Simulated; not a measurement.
**The (111) surface of germanium (2x2 Ge adatom at T4; a constructed slab, bottom: 4 H on 4 bottom sites)**

Method: PBE (plane waves to 420 eV, PAW).

Set-up: 37 atoms, 13.7 Å thick at the start with caps and adatoms (thin: gaps and levels are the slab's own); mesh 3x3x1; 0.01 eV smearing; dipole correction on; 20 atoms held, the rest free to move, from a start that was already relaxed (no atom moved further); symmetry of the start imposed; no spin (no spin-polarised run to compare, though such a face may carry moments), no spin-orbit, no U. The slab shows no gap over 0.04 eV on its mesh.

| Quantity | Result |
|---|---|
| work function of the top face | 4.38 eV |
| caution | the clean host was not checked against rearrangement in a larger or rattled cell |
| cost | around 5 core-minutes (rough) |
